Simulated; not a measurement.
This input is the reference run, AlAs in the zinc blende structure (space group F-43m, No. 216), computed with DFT with r2SCAN, PAW potentials and a 500 eV plane-wave cutoff, no SOC:

Input:
```yaml
crystal:
  lattice:
    - [0, 2.8389848742, 2.8389848742]
    - [2.8389848742, 0, 2.8389848742]
    - [2.8389848742, 2.8389848742, 0]
  atoms:
    - { symbol: As, position: [0.75, 0.75, 0.75] }
    - { symbol: Al, position: [0, 0, 0] }
basis: { ecutwfc: 500, ecutrho_ratio: 4, xc_grid: 4, fft_grid_basis: typed }
kpoints: { mp_grid: { grid: [23, 23, 23] } }
hamiltonian:
  xc: r2scan
  dispersion: none
  pseudopotentials: { kind: paw }
scf: { occupations: { method: fermi_dirac, width: 0.0259 }, convergence: { dr2_threshold: 0.0000000002 } }
output: { forces: true, stress: true }
checkpoint: { write: state.ck, write_every: 1000 }
```

Problem. Write the input for this change: 0.229 electrons added to each cell, a density of 5.0×10^21 cm⁻³, with a uniform compensating background at fixed cell and a 300 K Fermi–Dirac width.

Solution. 
Input:
```yaml
crystal:
  lattice:
    - [0, 2.8389848742, 2.8389848742]
    - [2.8389848742, 0, 2.8389848742]
    - [2.8389848742, 2.8389848742, 0]
  atoms:
    - { symbol: As, position: [0.75, 0.75, 0.75] }
    - { symbol: Al, position: [0, 0, 0] }
basis: { ecutwfc: 500, ecutrho_ratio: 4, xc_grid: 4, fft_grid_basis: typed }
kpoints: { mp_grid: { grid: [23, 23, 23] } }
hamiltonian:
  xc: r2scan
  dispersion: none
  pseudopotentials: { kind: paw }
total_charge: -0.228817
scf: { occupations: { method: fermi_dirac, width: 0.0259 }, convergence: { dr2_threshold: 0.0000000002 } }
relax: { f_tol: 0.005, max_steps: 30 }
output: { forces: true, stress: true }
checkpoint: { write: state.ck, write_every: 1000 }
```
This is the input that was run.

Carriers are added with a uniform compensating background; total energy and stress of such cells depend on the potential's zero and are not compared; many-body gap narrowing is missing at this level. No phonon test of stability was made.
